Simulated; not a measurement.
For L1₀ (CuAu-type) CoPt, PBE (PAW) gives:

| Property | Value |
|---|---|
| lattice constant a | 2.694 Å |
| c axis length | 3.728 Å |
| enthalpy of formation | -0.086 eV/atom |
| magnetic moment on the Co site | 1.95 μB |

Task: What does B3LYP (VWN-RPA form) (PAW) give for the same quantities?

Result: 
- lattice constant a: 2.837 Å (increases by 5.3 %)
- lattice parameter c: 3.665 Å (shrinks by 1.7 %)
- formation enthalpy: -0.449 eV/atom (moves by -0.363 eV/atom)
- magnetic moment on the Co site: 2.39 μB (increases by 0.44 μB)

For comparison: lattice constant a 2.694 Å (measured, temperature not stated, no zero-point or thermal correction, P4/mmm two-atom cell, a_fct/√2; as tabulated in Karoui et al. (2013), arXiv:1204.5845); lattice parameter c 3.707 Å (measured, temperature not stated, no zero-point or thermal correction; as tabulated in Karoui et al. (2013), arXiv:1204.5845).

Changes are worked out from the printed values.

Unless a cell is named, each level is at its own relaxed cell (PBE 13.52, B3LYP (VWN-RPA form) 14.75 Å³/atom).

Levels without +SOC leave out spin–orbit coupling, which shifts energies and cells of such heavy elements.

Spin-polarised runs: PBE (parallel moments), B3LYP (VWN-RPA form) (parallel moments). The site moments leave out the smaller moment on Pt; the whole cell has 2.28 μB in PBE and 2.55 μB in B3LYP.

The B3LYP cell is rough: it comes from a 10×10×8 k-mesh, and the energies at nearby volumes put the minimum at a somewhat larger volume than the pressures do. Other electronic states weren't searched for.

The program's density-functional and Hartree–Fock values are scalar-relativistic unless marked +SOC, with PAW data made under PBE.
